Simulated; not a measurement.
Start from HfO$_{2}$ in the fluorite structure (space group Fm-3m, No. 225; a = 5.0976 Å). Axes: x, y, z lie along the cube axes.

Computed with PBE (PAW, no spin-orbit coupling).

Before the change:

- Band gap = 3.75 eV
- Pressure = 0.00 GPa

Now apply this change: compressive biaxial strain of 2.50 % in the plane normal to [001], as in epitaxy on a mismatched substrate; the out-of-plane cell vector and the atoms relax.

Q: What happens to the band gap, pressure and energy relative to the base?

A: The band gap drops by 0.21 eV (3.75 eV → 3.54 eV); the pressure (mean of the normal stresses, compression positive) goes from zero to 11.06 GPa; the energy rises by 27 meV/atom.

Spin-orbit coupling, missing from the scalar runs, can matter with Hf. No phonon test of stability was made. This is not the structure that HfO2 has at room temperature and ambient pressure.
